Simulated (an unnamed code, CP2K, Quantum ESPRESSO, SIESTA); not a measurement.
## Code comparison for SiOs (P1, 8 atoms in the cell)

Self-consistent single point, at a second geometry (atoms moved at random). First geometry:

```
SiOs
1.0
    4.76599     0.00000     0.00000
    0.00000     4.76599     0.00000
    0.00000     0.00000     4.76599
Si Os
4 4
Direct
  0.16476   0.33524   0.66476
  0.33524   0.66476   0.16476
  0.66476   0.16476   0.33524
  0.83524   0.83524   0.83524
  0.87717   0.62283   0.37717
  0.62283   0.37717   0.87717
  0.37717   0.87717   0.62283
  0.12283   0.12283   0.12283
```

Second geometry:
```
SiOs
1.0
    4.76599     0.00000     0.00000
    0.00000     4.76599     0.00000
    0.00000     0.00000     4.76599
Si Os
4 4
Direct
  0.16959   0.32308   0.65308
  0.32300   0.66851   0.18169
  0.66320   0.16170   0.33768
  0.83847   0.82834   0.84120
  0.87269   0.63065   0.36540
  0.61784   0.38138   0.88013
  0.39339   0.87856   0.60369
  0.12182   0.12779   0.13714
```

Shared settings, as the unnamed code writes them: kpoints.mp_grid.grid = 6 6 6; scf.occupations.method = fixed. Potentials and cutoffs stand in the table.

| code | model | ΔF from the first geometry (meV/atom) | pressure (GPa) | largest force (eV/Å) | gap on the mesh (eV) | cutoff |
|---|---|---|---|---|---|---|
| CP2K | LDA (Pade form), GPW, DZVP-MOLOPT-SR-GTH basis, GTH-PADE potentials (GTH_POTENTIALS) | 58.5 | -14.91 | 3.256 | 0.339 | grid 500 Ry |
| unnamed code | LDA (PW92), PAW files made with PBE | 63.2 | -3.69 | 3.605 | 0.214 | 420 eV |
| Quantum ESPRESSO | LDA (PZ), GBRV 1.5 ultrasoft (LDA) pseudopotentials | 63.4 | -3.72 | 3.610 | 0.219 | 40 Ry |
| SIESTA | LDA PW92, numerical atomic orbitals TZP, PseudoDojo LDA standard norm-conserving potentials (rewritten from UPF to PSML) | 66.1 | -3.74 | 3.824 | 0.209 | grid 350 Ry |

Size of the force on each atom (eV/Å): Sizes of forces hide their directions.

| code | Si1 | Si2 | Si3 | Si4 | Os5 | Os6 | Os7 | Os8 |
|---|---|---|---|---|---|---|---|---|
| CP2K | 0.808 | 2.172 | 1.929 | 0.278 | 2.175 | 0.428 | 3.256 | 2.163 |
| unnamed code | 0.879 | 2.384 | 1.561 | 0.363 | 1.918 | 0.452 | 3.605 | 2.010 |
| Quantum ESPRESSO | 0.882 | 2.391 | 1.561 | 0.365 | 1.921 | 0.451 | 3.610 | 2.015 |
| SIESTA | 0.933 | 2.442 | 1.712 | 0.363 | 1.956 | 0.490 | 3.824 | 2.090 |

Gaps are read on the mesh.

On the unnamed code's run: spin-orbit coupling is off. Spin polarisation is off.

The spread over the programs that give each value: ΔF from the first geometry within 7.6 meV/atom; pressure within 11.22 GPa; largest force within 0.568 eV/Å; gap on the mesh within 0.130 eV.

CP2K and SIESTA use small atom-centred bases, whose incompleteness enters pressures, forces and empty levels differently from a plane-wave cutoff. The unnamed code's pressure is given at a fixed set of plane waves, as the other plane-wave codes print theirs; with its correction for the finite basis it is -3.63 GPa. The same LDA comes in different parametrisations, which differ slightly. In the pressure, CP2K (by 11.21) lies more than 1 GPa from the median of the plane-wave programs. In the gap, CP2K (by 0.122) lies more than 0.12 eV from the median of the plane-wave programs. In the force vectors, CP2K (by 0.435) and SIESTA (by 0.220) lie more than 0.08 eV/Å from the median of the plane-wave programs.

The starting cell comes from a database of computed structures (which also holds hypothetical and non-ambient phases and stackings), without a prior relaxation at this level. For this run, on top of that: atoms moved at random.

Keys are those of the unnamed code.
